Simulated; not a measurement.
The parent structure is GaP in the zinc blende structure (space group F-43m, No. 216; a = 5.439 Å). Axes: x, y, z lie along the cube axes.

All numbers come from Kohn–Sham DFT with the PBEsol functional, run with PAW and 420 eV plane waves, no SOC.

Base values:

Valence-band top at Γ: 0.00, 0.00, 0.00 eV
Band gap: 1.45 eV

The change: tensile biaxial strain of 0.42 % in the plane normal to [111], as in epitaxy on a mismatched substrate; the out-of-plane cell vector and the atoms relax.

Question: Predict the new energy relative to the base.

Answer: The energy rises by 0.4 meV/atom.

Question: Estimate the effect on the valence-band top at Γ.

Answer: The valence-band top at Γ (three highest levels, from the VBM) goes from 0.00, 0.00, 0.00 eV to 0.00, -0.05, -0.05 eV.

Question: Predict the new band gap.

Answer: The band gap decreases by 0.02 eV to 1.43 eV.

No phonon test of stability was made.
